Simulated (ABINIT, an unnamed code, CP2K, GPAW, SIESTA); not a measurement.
# Code comparison for Cl (P1, 4 atoms in the cell)

Self-consistent single point.

```xyz
4
Lattice="2.2400 -3.1200 0.0000 2.2400 3.1200 0.0000 0.0000 0.0000 8.2600" Properties=species:S:1:pos:R:3 pbc="T T T"
Cl     3.9367     0.0089     7.4293
Cl     2.7739    -0.0081     3.2852
Cl     1.7016    -0.0102     4.9795
Cl     0.5477     0.0094     0.8260
```

Shared settings, as the unnamed code writes them: kpoints.mp_grid.grid = 7 7 3; scf.occupations.method = fermi_dirac; scf.occupations.width = 0.02 eV. Potentials and cutoffs stand in the table.

| code | model | pressure (GPa) | largest force (eV/Å) | gap on the mesh (eV) | cutoff |
|---|---|---|---|---|---|
| GPAW | PBEsol, GPAW PAW datasets PBEsol (made by gpaw-setup) | -0.14 | 0.535 | 2.492 | 550 eV |
| SIESTA | GGA PBEsol, numerical atomic orbitals TZP, PseudoDojo PBEsol standard norm-conserving potentials (rewritten from UPF to PSML) | -0.71 | 1.138 | 2.494 | grid 300 Ry |
| CP2K | PBEsol, GPW, DZVP-MOLOPT-SR-GTH basis, GTH-PBE potentials (GTH_POTENTIALS) | 0.09 | 0.656 | 2.395 | grid 400 Ry |
| ABINIT | PBEsol, norm-conserving pseudopotentials (PseudoDojo nc-sr-04 PBEsol standard) | -0.16 | 0.432 | 2.471 | 29 Ha |
| unnamed code | PBEsol, PAW files made with PBE | -0.08 | 0.457 | 2.494 | default |

Size of the force on each atom (eV/Å): Sizes of forces hide their directions.

```tsv
code	Cl1	Cl2	Cl3	Cl4
GPAW	0.533	0.124	0.123	0.535
SIESTA	1.136	0.695	0.694	1.138
CP2K	0.654	0.237	0.235	0.656
ABINIT	0.431	0.047	0.046	0.432
```

Gaps are read on the mesh.

The spread over the programs that give each value: pressure within 0.80 GPa; largest force within 0.706 eV/Å; gap on the mesh within 0.099 eV.

SIESTA and CP2K use small atom-centred bases, whose incompleteness enters pressures, forces and empty levels differently from a plane-wave cutoff. The unnamed code's pressure is given at a fixed set of plane waves, as the other plane-wave codes print theirs. In the forces, SIESTA lies furthest from the plane-wave programs, and CP2K next.

The starting cell has typed, rounded lattice constants, without a prior relaxation at this level. Its atoms were displaced at random from the sites of space group no. 64.

Keys are those of the unnamed code.
